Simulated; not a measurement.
Consider HfSi$_{2}$ (space group Cmcm, No. 63; a = 3.6503 Å, b = 14.3497 Å, c = 3.6352 Å).

Structures relaxed with PBEsol, without spin-orbit coupling.

Base:

Simulated powder pattern, Cu Kα1, λ = 1.54056 Å (kinematic, ideal powder, no thermal factors, no anomalous dispersion; the 10 strongest lines at most, above 2 %, up to 2θ = 90°):

```
2θ (°)  I/Imax (%)    hkl
------  ----------  -----
24.80           25  (040)
25.15           43  (110)
27.48           65  (021)
35.37           24  (111)
37.58           17  (060)
39.71          100  (131)
39.93           31  (150)
45.35           17  (061)
49.93           15  (200)
57.93           18  (221)
```

Modification: a hydrostatic pressure of 7 GPa.

After the change:

Simulated powder pattern, Cu Kα1, λ = 1.54056 Å (kinematic, ideal powder, no thermal factors, no anomalous dispersion; the 10 strongest lines at most, above 2 %, up to 2θ = 90°):

```json
[
 {"2θ (°)": "25.39", "I/Imax (%)": "24", "hkl": "(040)"},
 {"2θ (°)": "25.50", "I/Imax (%)": "44", "hkl": "(110)"},
 {"2θ (°)": "27.86", "I/Imax (%)": "64", "hkl": "(021)"},
 {"2θ (°)": "35.82", "I/Imax (%)": "23", "hkl": "(111)"},
 {"2θ (°)": "38.50", "I/Imax (%)": "17", "hkl": "(060)"},
 {"2θ (°)": "40.31", "I/Imax (%)": "100", "hkl": "(131)"},
 {"2θ (°)": "40.74", "I/Imax (%)": "30", "hkl": "(150)"},
 {"2θ (°)": "46.30", "I/Imax (%)": "16", "hkl": "(061)"},
 {"2θ (°)": "50.61", "I/Imax (%)": "15", "hkl": "(200)"},
 {"2θ (°)": "58.76", "I/Imax (%)": "17", "hkl": "(221)"}
]
```

The indices refer to the base's conventional cell; one index is shown for lines that coincide.

Load acts through the strain it causes; cell and atoms are relaxed under it. Whether these cells are dynamically stable was not tested. No other phases were tried under pressure. The final runs are not spin-polarised.
